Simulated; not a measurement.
## By hand: formation energy of MgTiNO (P4/nmm) from the elements

Consider the formation energy of MgTiNO (P4/nmm) from the elements. Reaction: Mg (hcp) + Ti (hcp) + 1/2 O2 (gas) + 1/2 N2 (gas) → MgTiNO (P4/nmm). A negative value means that the right-hand side lies lower. The value is per atom of the solid.

MgTiNO (P4/nmm), 8 atoms in the cell; this is a structure built by hand that this text hasn't matched to a measured one; metallic (partly filled levels) with PBE; spin state with PBE: run without spin. Conventional cell: a = b = 2.978 Å, c = 8.722 Å, α = β = γ = 90.00°.

Method: PAW, neutral cells at 0 K with nuclei at rest, on structures from PBE. The program runs with its default PAW set. Other levels take these structures. The lattices are those relaxed with PBE, so at other levels the solids can be strained, which adds to the spread. A dispersion term (D3(BJ), or D4 for r2SCAN) was computed beside these levels and is taken off wherever the name lacks it.

Total energies of the cells in eV, at zero smearing width. They compare only within one column; the weights balance every element.

```
cell             atoms  weight           PBE    PBE+D3(BJ)
---------------  -----  ------  ------------  ------------
MgTiNO (P4/nmm)      8      +1  -10761.98696  -10764.92285
Mg (hcp)             2      −1   -3847.60604   -3848.17274
Ti (hcp)             2      −1   -4999.33129   -5000.53140
O2 (gas)             2      −1   -1129.93688   -1129.94420
N2 (gas)             2      −1    -768.02626    -768.03814
```

PBE: (-10761.98696) − (-3847.60604) − (-4999.33129) − (-1129.93688) − (-768.02626) = -17.086 eV; dividing by 8 atoms gives -2.14 eV/atom.

PBE+D3(BJ): (-10764.92285) − (-3848.17274) − (-5000.53140) − (-1129.94420) − (-768.03814) = -18.236 eV; dividing by 8 atoms gives -2.28 eV/atom.

What follows from the PBE value: A formula unit of MgTiNO has 4 atoms, so it forms with -2.1358 × 4 = -8.543 eV, or -824.3 kJ/mol at 96.485 kJ/mol per eV.
